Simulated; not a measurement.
BaS₃ (P-42₁m, No. 113), treated with B3LYP (VWN-RPA form) (plane waves, PAW).

Run with plane-wave cutoff 460 eV, 4×4×6 k mesh (along the axes of the cell as run), Fermi–Dirac smearing 0.01 eV, scalar-relativistic PAW data made under PBE.

Cell (measured lattice):

```yaml
crystal:
  lattice:
    - [6.87100, 0.00000, 0.00000]
    - [0.00000, 6.87100, 0.00000]
    - [0.00000, 0.00000, 4.16810]
  atoms:
    - { symbol: Ba, position: [0.00000, 0.00000, 0.00000] }
    - { symbol: Ba, position: [0.50000, 0.50000, 0.00000] }
    - { symbol: S, position: [0.00000, 0.50000, 0.20600] }
    - { symbol: S, position: [0.50000, 0.00000, 0.79400] }
    - { symbol: S, position: [0.17970, 0.32030, 0.47600] }
    - { symbol: S, position: [0.67970, 0.17970, 0.52400] }
    - { symbol: S, position: [0.32030, 0.82030, 0.52400] }
    - { symbol: S, position: [0.82030, 0.67970, 0.47600] }
```

Q: Estimate the band gap and smallest direct gap on the k points sampled that the calculation returns.

A: 
* **band gap**: 2.94 eV
* **smallest direct gap on the k points sampled**: 2.95 eV

Note: cell and atoms aren't relaxed at this level (largest force component 0.06 eV/Å, pressure 3.7 GPa).

Spin–orbit coupling is not included.
